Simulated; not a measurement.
Structure of tetragonal PbTiO3 (periodic cell): The frame is taken from a snapshot of dynamics held at 600 K (mean kinetic temperature of the stretch 627 K), run with the CHGNet potential and a short-range wall. The name is that of the starting crystal, which the dynamics can distort; the cell is held at a set size, which can lie a per cent or two off the relaxed lattice, and any defect was built in by hand and is neutral. The stretch lasted under a few ps.

```
CELL_PARAMETERS angstrom
      7.63758     0.00000     0.00000
      0.00000     7.63758     0.00000
      0.00000     0.00000     9.51167
ATOMIC_POSITIONS crystal
  Pb 0.02009 0.99042 0.48110
  Ti 0.22638 0.25754 0.24955
  O  0.22490 0.24068 0.06107
  O  0.98337 0.24996 0.28382
  O  0.23705 0.99709 0.29611
  Pb 0.00209 0.00483 0.98454
  Ti 0.28363 0.24328 0.73915
  O  0.25136 0.23859 0.55455
  O  0.02845 0.21027 0.76752
  O  0.29015 0.97472 0.76390
  Pb 0.96620 0.51727 0.49969
  Ti 0.26505 0.75803 0.25791
  O  0.27721 0.72304 0.06336
  O  0.98388 0.73826 0.31107
  O  0.24561 0.51351 0.29186
  Pb 0.01529 0.49826 0.99249
  Ti 0.26668 0.72895 0.76951
  O  0.24133 0.71735 0.58195
  O  0.03453 0.74186 0.84189
  O  0.25094 0.47099 0.80932
  Pb 0.53542 0.01085 0.50311
  Ti 0.72352 0.25526 0.25028
  O  0.72603 0.23316 0.06565
  O  0.49250 0.23378 0.30896
  O  0.75700 0.01300 0.33390
  Pb 0.47397 0.00346 0.98119
  Ti 0.76811 0.22904 0.76893
  O  0.74938 0.23533 0.58779
  O  0.50586 0.25101 0.81991
  O  0.75154 0.98302 0.79763
  Pb 0.46580 0.50532 0.48385
  Ti 0.75365 0.76569 0.25617
  O  0.78079 0.79543 0.06569
  O  0.48934 0.77543 0.32180
  O  0.70533 0.51896 0.28982
  Pb 0.50523 0.49727 0.00473
  Ti 0.76078 0.72108 0.77626
  O  0.78646 0.71899 0.59680
  O  0.52194 0.71410 0.84889
  O  0.76540 0.48491 0.83301
```

Method: PBE, scalar-relativistic without spin-orbit coupling (plane waves to 420 eV, PAW). Sampling: a 2×2×2 Γ-centred mesh; Fermi-Dirac width 0.02 eV; no spin polarisation.

Q: What static pressure (without the ions' kinetic part) does the frame have on this sampling and cutoff?

A: 1.65 GPa

Q: Give the DFT forces beside those of the CHGNet potential, and the mean absolute difference of the components.

A: 
```json
[
 {"atom": "Pb1", "Fx": "0.01", "Fy": "0.67", "Fz": "0.29", "Fx CHGNet": "0.11", "Fy CHGNet": "0.57", "Fz CHGNet": "0.26"},
 {"atom": "Ti2", "Fx": "-0.17", "Fy": "-0.65", "Fz": "-0.08", "Fx CHGNet": "-0.07", "Fy CHGNet": "-0.54", "Fz CHGNet": "-0.11"},
 {"atom": "O3", "Fx": "0.69", "Fy": "0.28", "Fz": "1.01", "Fx CHGNet": "0.57", "Fy CHGNet": "0.21", "Fz CHGNet": "0.89"},
 {"atom": "O4", "Fx": "0.59", "Fy": "0.68", "Fz": "0.41", "Fx CHGNet": "0.55", "Fy CHGNet": "0.53", "Fz CHGNet": "0.33"},
 {"atom": "O5", "Fx": "-0.70", "Fy": "0.89", "Fz": "0.01", "Fx CHGNet": "-0.70", "Fy CHGNet": "0.88", "Fz CHGNet": "0.03"},
 {"atom": "Pb6", "Fx": "-0.19", "Fy": "-0.30", "Fz": "-0.26", "Fx CHGNet": "-0.27", "Fy CHGNet": "-0.12", "Fz CHGNet": "-0.31"},
 {"atom": "Ti7", "Fx": "-2.57", "Fy": "-0.99", "Fz": "0.18", "Fx CHGNet": "-2.33", "Fy CHGNet": "-0.86", "Fz CHGNet": "0.08"},
 {"atom": "O8", "Fx": "1.02", "Fy": "0.65", "Fz": "-0.79", "Fx CHGNet": "0.89", "Fy CHGNet": "0.71", "Fz CHGNet": "-0.91"},
 {"atom": "O9", "Fx": "-1.24", "Fy": "0.28", "Fz": "1.37", "Fx CHGNet": "-1.15", "Fy CHGNet": "0.09", "Fz CHGNet": "1.21"},
 {"atom": "O10", "Fx": "0.36", "Fy": "0.46", "Fz": "1.11", "Fx CHGNet": "0.59", "Fy CHGNet": "0.49", "Fz CHGNet": "0.90"},
 {"atom": "Pb11", "Fx": "0.94", "Fy": "-0.98", "Fz": "-0.76", "Fx CHGNet": "0.75", "Fy CHGNet": "-0.63", "Fz CHGNet": "-0.46"},
 {"atom": "Ti12", "Fx": "-0.68", "Fy": "-0.40", "Fz": "-2.07", "Fx CHGNet": "-0.75", "Fy CHGNet": "-0.38", "Fz CHGNet": "-1.69"},
 {"atom": "O13", "Fx": "-0.42", "Fy": "0.94", "Fz": "1.33", "Fx CHGNet": "-0.25", "Fy CHGNet": "0.80", "Fz CHGNet": "1.03"},
 {"atom": "O14", "Fx": "0.59", "Fy": "0.18", "Fz": "0.53", "Fx CHGNet": "0.61", "Fy CHGNet": "0.19", "Fz CHGNet": "0.41"},
 {"atom": "O15", "Fx": "0.38", "Fy": "-1.57", "Fz": "0.83", "Fx CHGNet": "0.34", "Fy CHGNet": "-1.49", "Fz CHGNet": "0.73"},
 {"atom": "Pb16", "Fx": "0.31", "Fy": "0.01", "Fz": "0.16", "Fx CHGNet": "0.26", "Fy CHGNet": "0.01", "Fz CHGNet": "0.11"},
 {"atom": "Ti17", "Fx": "-0.23", "Fy": "0.32", "Fz": "-0.51", "Fx CHGNet": "0.04", "Fy CHGNet": "0.20", "Fz CHGNet": "-0.34"},
 {"atom": "O18", "Fx": "0.01", "Fy": "-0.48", "Fz": "-0.28", "Fx CHGNet": "-0.08", "Fy CHGNet": "-0.55", "Fz CHGNet": "-0.38"},
 {"atom": "O19", "Fx": "-1.20", "Fy": "0.12", "Fz": "-0.55", "Fx CHGNet": "-1.15", "Fy CHGNet": "0.03", "Fz CHGNet": "-0.47"},
 {"atom": "O20", "Fx": "0.11", "Fy": "1.09", "Fz": "0.21", "Fx CHGNet": "0.07", "Fy CHGNet": "0.91", "Fz CHGNet": "0.19"},
 {"atom": "Pb21", "Fx": "-0.66", "Fy": "0.15", "Fz": "-0.24", "Fx CHGNet": "-0.40", "Fy CHGNet": "0.10", "Fz CHGNet": "-0.10"},
 {"atom": "Ti22", "Fx": "1.19", "Fy": "0.16", "Fz": "-0.15", "Fx CHGNet": "1.04", "Fy CHGNet": "0.19", "Fz CHGNet": "-0.10"},
 {"atom": "O23", "Fx": "0.27", "Fy": "-0.24", "Fz": "0.27", "Fx CHGNet": "0.16", "Fy CHGNet": "-0.18", "Fz CHGNet": "0.16"},
 {"atom": "O24", "Fx": "-0.89", "Fy": "0.28", "Fz": "0.23", "Fx CHGNet": "-0.92", "Fy CHGNet": "0.31", "Fz CHGNet": "0.16"},
 {"atom": "O25", "Fx": "-0.20", "Fy": "-0.81", "Fz": "-0.37", "Fx CHGNet": "-0.32", "Fy CHGNet": "-0.62", "Fz CHGNet": "-0.28"},
 {"atom": "Pb26", "Fx": "0.78", "Fy": "-0.26", "Fz": "-0.09", "Fx CHGNet": "0.48", "Fy CHGNet": "-0.18", "Fz CHGNet": "-0.23"},
 {"atom": "Ti27", "Fx": "0.64", "Fy": "-0.10", "Fz": "-0.22", "Fx CHGNet": "0.59", "Fy CHGNet": "-0.01", "Fz CHGNet": "0.20"},
 {"atom": "O28", "Fx": "-0.38", "Fy": "0.54", "Fz": "-0.92", "Fx CHGNet": "-0.39", "Fy CHGNet": "0.46", "Fz CHGNet": "-1.06"},
 {"atom": "O29", "Fx": "1.13", "Fy": "-0.32", "Fz": "-0.14", "Fx CHGNet": "1.14", "Fy CHGNet": "-0.38", "Fz CHGNet": "-0.01"},
 {"atom": "O30", "Fx": "-0.12", "Fy": "-0.20", "Fz": "0.67", "Fx CHGNet": "-0.05", "Fy CHGNet": "-0.31", "Fz CHGNet": "0.63"},
 {"atom": "Pb31", "Fx": "0.12", "Fy": "-0.19", "Fz": "-0.60", "Fx CHGNet": "0.05", "Fy CHGNet": "-0.17", "Fz CHGNet": "-0.49"},
 {"atom": "Ti32", "Fx": "-0.04", "Fy": "0.12", "Fz": "-1.54", "Fx CHGNet": "-0.25", "Fy CHGNet": "0.15", "Fz CHGNet": "-1.40"},
 {"atom": "O33", "Fx": "-0.72", "Fy": "-0.65", "Fz": "1.63", "Fx CHGNet": "-0.48", "Fy CHGNet": "-0.41", "Fz CHGNet": "1.44"},
 {"atom": "O34", "Fx": "1.04", "Fy": "-0.23", "Fz": "0.18", "Fx CHGNet": "0.99", "Fy CHGNet": "-0.22", "Fz CHGNet": "0.16"},
 {"atom": "O35", "Fx": "0.67", "Fy": "-0.81", "Fz": "0.10", "Fx CHGNet": "0.49", "Fy CHGNet": "-0.72", "Fz CHGNet": "0.07"},
 {"atom": "Pb36", "Fx": "-0.19", "Fy": "-0.67", "Fz": "0.11", "Fx CHGNet": "-0.14", "Fy CHGNet": "-0.51", "Fz CHGNet": "0.11"},
 {"atom": "Ti37", "Fx": "0.23", "Fy": "1.34", "Fz": "2.19", "Fx CHGNet": "0.23", "Fy CHGNet": "1.20", "Fz CHGNet": "2.22"},
 {"atom": "O38", "Fx": "-0.77", "Fy": "0.30", "Fz": "-1.31", "Fx CHGNet": "-0.44", "Fy CHGNet": "0.10", "Fz CHGNet": "-1.50"},
 {"atom": "O39", "Fx": "-0.56", "Fy": "0.84", "Fz": "-1.65", "Fx CHGNet": "-0.50", "Fy CHGNet": "0.66", "Fz CHGNet": "-1.33"},
 {"atom": "O40", "Fx": "0.85", "Fy": "-0.46", "Fz": "-0.29", "Fx CHGNet": "0.72", "Fy CHGNet": "-0.51", "Fz CHGNet": "-0.16"}
]
```
(forces in eV/Å)
Mean absolute difference 0.113 eV/Å against an r.m.s. DFT component of 0.76 eV/Å.
